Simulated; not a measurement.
The starting structures come from a database of crystals and need not be the phases stable at ambient conditions.

**Evanescent states of MgCO3 (R-3c, not sure to be the ambient phase, 10 atoms a cell, 9.3 Å³ an atom) along the normal of (101)**

Computed with PBEsol (plane waves, PAW).

The gap is the functional's own, uncorrected, and κ follows it; spin-orbit coupling is left out. Mid-gap values are interpolated between the computed energies.

Energies count from the valence-band top; κ is the least over a 8×6 mesh across the current.

```json
[
 {"E (eV)": "0.12", "κ (1/Å)": "0.206", "where": "off Γ"},
 {"E (eV)": "0.34", "κ (1/Å)": "0.325", "where": "off Γ"},
 {"E (eV)": "0.57", "κ (1/Å)": "0.373", "where": "Γ"},
 {"E (eV)": "0.81", "κ (1/Å)": "0.398", "where": "Γ"},
 {"E (eV)": "1.03", "κ (1/Å)": "0.418", "where": "Γ"},
 {"E (eV)": "1.26", "κ (1/Å)": "…", "where": "Γ"},
 {"E (eV)": "1.50", "κ (1/Å)": "…", "where": "Γ"},
 {"E (eV)": "1.73", "κ (1/Å)": "…", "where": "Γ"},
 {"E (eV)": "1.96", "κ (1/Å)": "…", "where": "Γ"},
 {"E (eV)": "2.19", "κ (1/Å)": "…", "where": "Γ"},
 {"E (eV)": "2.42", "κ (1/Å)": "…", "where": "Γ"},
 {"E (eV)": "2.65", "κ (1/Å)": "…", "where": "Γ"},
 {"E (eV)": "2.88", "κ (1/Å)": "…", "where": "Γ"},
 {"E (eV)": "3.10", "κ (1/Å)": "…", "where": "Γ"},
 {"E (eV)": "3.33", "κ (1/Å)": "…", "where": "Γ"},
 {"E (eV)": "3.56", "κ (1/Å)": "…", "where": "Γ"},
 {"E (eV)": "3.79", "κ (1/Å)": "…", "where": "Γ"},
 {"E (eV)": "4.03", "κ (1/Å)": "0.435", "where": "off Γ"},
 {"E (eV)": "4.25", "κ (1/Å)": "0.400", "where": "off Γ"},
 {"E (eV)": "4.49", "κ (1/Å)": "0.352", "where": "off Γ"},
 {"E (eV)": "4.71", "κ (1/Å)": "0.280", "where": "off Γ"},
 {"E (eV)": "4.95", "κ (1/Å)": "0.149", "where": "off Γ"}
]
```

**Question.** Some entries are withheld; supply them.

**Answer.** 
- 1.26, κ (1/Å): 0.434
- 1.50, κ (1/Å): 0.447
- 1.73, κ (1/Å): 0.457
- 1.96, κ (1/Å): 0.465
- 2.19, κ (1/Å): 0.471
- 2.42, κ (1/Å): 0.474
- 2.65, κ (1/Å): 0.476
- 2.88, κ (1/Å): 0.477
- 3.10, κ (1/Å): 0.475
- 3.33, κ (1/Å): 0.471
- 3.56, κ (1/Å): 0.466
- 3.79, κ (1/Å): 0.459
